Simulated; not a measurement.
GaAs under load (space group P6_3mc), r2SCAN with spin-orbit coupling, rigid bands. Condition of this run: biaxial stress in the c plane of -1.2 GPa (compression positive) (the target of the relaxation). Band gap 0.84 eV, N_c = 1.89e18 cm⁻³ and N_v = 6.74e18 cm⁻³ at 300 K, conductivity masses along z (a = (4.02, 0.00, 0.00) Å; b = (-2.01, 3.48, 0.00) Å; c = (0.00, 0.00, 6.56) Å) of 0.249 mₑ (electrons) and 0.771 mₑ (holes). Take k_BT = 0.02585 eV.

Question: Find the intrinsic carrier density and the intrinsic Fermi level.

Answer: n_i = √(N_c N_v) exp(−E_g/2k_BT) = 3.57e18 × exp(−16.25) = 3.1e11 cm⁻³. The level lies (k_BT/2) ln(N_v/N_c) = 16 meV from mid-gap (positive towards the conduction band). Each 0.1 eV added to the gap lowers n_i by a factor of 6.9.

Question: What built-in voltage has an abrupt junction with N_A = 1e16 and N_D = 1e17 cm⁻³, all dopants ionised?

Answer: V_bi = E_g/e − (k_BT/e) ln(N_c N_v/(N_A N_D)) = 0.84 − 0.02585 × 9.45 = 0.60 V, for the computed gap.

Question: What thermal injection velocity √(2k_BT/πm) limits a ballistic channel along the direction named?

Answer: 1.08e7 cm/s for electrons and 6.13e6 cm/s for holes, a ratio of √(m_h/m_e) = 1.76, for dilute carriers.

Rigid bands with the computed gap; masses take one relaxation time for all states. Geometry: cell and atoms relaxed with PBEsol.
